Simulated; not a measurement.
Consider Cu3Au in the Cu3Au type structure (space group Pm-3m, No. 221; a = 3.781 Å; relaxed with 0.1 eV smearing). Axes: x, y, z lie along the cube axes.

All numbers come from PBE, no spin-orbit coupling.

The change: the cell is stretched by 3.63 % along y with no lateral relaxation; the atoms relax in the strained cell.

### Question
Predict the stress tensor and what it implies for the stiffness.

### Answer
Stress of the strained cell less that of the base (GPa, compression positive):
```
   -3.8     0.0     0.0
    0.0    -5.9     0.0
    0.0     0.0    -3.8
```

Then −Δσ_ii/ε with ε = 0.0363 gives secant stiffness values (nonlinear terms included at this strain): C22 ≈ 162 GPa, C12 ≈ 106 GPa and C23 ≈ 106 GPa.

As a check, the harmonic strain energy −½ V₀ Δσ:ε is 9.0 meV/atom; the computed energy rise is 9.3 meV/atom.

Stability against distortions was not tested. The final runs are not spin-polarised.
